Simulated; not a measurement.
We consider rock-salt PrS, described by PBE-D3(BJ) (PAW).

Run with plane-wave cutoff 520 eV, spin-polarised with parallel moments, scalar-relativistic PAW data made under PBE.

Computed at the level's own relaxed cell.

Question: Estimate the lattice constant a that the calculation returns.

Answer: 
- lattice constant a: 5.688 Å

Note: the magnetic order was assumed, not searched for or taken from measurement; the 4f shell is treated without U or exact exchange, so its levels and filling can be wrong.

Spin–orbit coupling is not included.

The computed numbers hold no vibrational or temperature effects.
